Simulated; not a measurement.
The (10-11) surface of hcp Re in its 1x1 cell, outermost plane spacing 0.35 Å in the ideal cut

All values below come from PBE (plane waves to 420 eV, PAW).

Slab: 12 atoms, 10.9 Å thick at the start; k 14x8x1, smearing 0.1 eV, dipole-corrected; all atoms relaxed; held to the part of the start's symmetry that mesh and held atoms allow; no spin, no spin-orbit, no U.

The surface energy (mean of both faces) is 208 meV/Å^2 and the surface energy before relaxation comes out as 3.43 J/m². The work function of the top face comes out as 4.95 eV and the energy released by relaxation is 0.17 eV. The cost is very roughly 8 core-minutes.
